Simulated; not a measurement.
A 64-atom cell of Si on the Co site in CoSi (P2_13), charge 0, off equilibrium (a step of a relaxation). Computed with PBE, PAW (plane waves to 420 eV). 4×4×4 shifted k-points, no spin polarisation. The relaxation began from host sites. No random moves were made, so the site's symmetry is held.

```
64
Lattice="8.861 0.000 0.000 0.000 8.861 0.000 0.000 0.000 8.861" Properties=species:S:1:pos:R:3 pbc="T T T"
Si     0.642     0.642     0.642
Co     1.573     3.788     2.858
Co     2.858     1.573     3.788
Co     3.788     2.858     1.573
Si     0.695     1.520     2.910
Si     1.520     2.910     0.695
Si     2.910     0.695     1.520
Si     3.736     3.736     3.736
Co     0.642     0.642     5.073
Co     1.573     3.788     7.288
Co     2.858     1.573     8.218
Co     3.788     2.858     6.003
Si     0.695     1.520     7.340
Si     1.520     2.910     5.125
Si     2.910     0.695     5.951
Si     3.736     3.736     8.166
Co     0.642     5.073     0.642
Co     1.573     8.218     2.858
Co     2.858     6.003     3.788
Co     3.788     7.288     1.573
Si     0.695     5.951     2.910
Si     1.520     7.340     0.695
Si     2.910     5.125     1.520
Si     3.736     8.166     3.736
Co     0.642     5.073     5.073
Co     1.573     8.218     7.288
Co     2.858     6.003     8.218
Co     3.788     7.288     6.003
Si     0.695     5.951     7.340
Si     1.520     7.340     5.125
Si     2.910     5.125     5.951
Si     3.736     8.166     8.166
Co     5.073     0.642     0.642
Co     6.003     3.788     2.858
Co     7.288     1.573     3.788
Co     8.218     2.858     1.573
Si     5.125     1.520     2.910
Si     5.951     2.910     0.695
Si     7.340     0.695     1.520
Si     8.166     3.736     3.736
Co     5.073     0.642     5.073
Co     6.003     3.788     7.288
Co     7.288     1.573     8.218
Co     8.218     2.858     6.003
Si     5.125     1.520     7.340
Si     5.951     2.910     5.125
Si     7.340     0.695     5.951
Si     8.166     3.736     8.166
Co     5.073     5.073     0.642
Co     6.003     8.218     2.858
Co     7.288     6.003     3.788
Co     8.218     7.288     1.573
Si     5.125     5.951     2.910
Si     5.951     7.340     0.695
Si     7.340     5.125     1.520
Si     8.166     8.166     3.736
Co     5.073     5.073     5.073
Co     6.003     8.218     7.288
Co     7.288     6.003     8.218
Co     8.218     7.288     6.003
Si     5.125     5.951     7.340
Si     5.951     7.340     5.125
Si     7.340     5.125     5.951
Si     8.166     8.166     8.166
```

Task: Which atoms (counted from 1) feel the largest forces, and how much energy is released by the end of this relaxation?

Result: 
```csv
atom,Fx,Fy,Fz,size (eV/Å)
Si13,-0.08,0.67,-1.77,1.89
Si22,0.67,-1.77,-0.08,1.89
Si39,-1.77,-0.08,0.67,1.89
Si64,-1.04,-1.04,-1.04,1.80
```
Relaxation lowers the energy by 1.25 eV.
